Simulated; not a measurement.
The parent structure is GaCuSe2 in the chalcopyrite structure (space group I-42d, No. 122; a = 5.508 Å, c = 10.962 Å). Axes: x, y, z lie along a, b, c of the conventional cell.

Level of theory: LDA, scalar-relativistic without spin-orbit coupling.

Modification: an isotropic linear strain of −3.00 %; the atoms relax in the strained cell.

**Question.** Predict the stress tensor and what it implies for the stiffness.

**Answer.** Stress of the strained cell less that of the base (GPa, compression positive):
```
   8.86    0.00    0.00
   0.00    8.86    0.00
   0.00    0.00    8.83
```

Then B = −ΔP/(ΔV/V₀) with ΔV/V₀ = -0.0873 gives secant stiffness values (nonlinear terms included at this strain): B (at held cell shape, above the free-shape value) ≈ 101 GPa.

As a check, the harmonic strain energy −½ V₀ Δσ:ε is 52 meV/atom; the computed energy rise is 46 meV/atom.

Stability against distortions was not tested. All final runs are without spin polarisation.
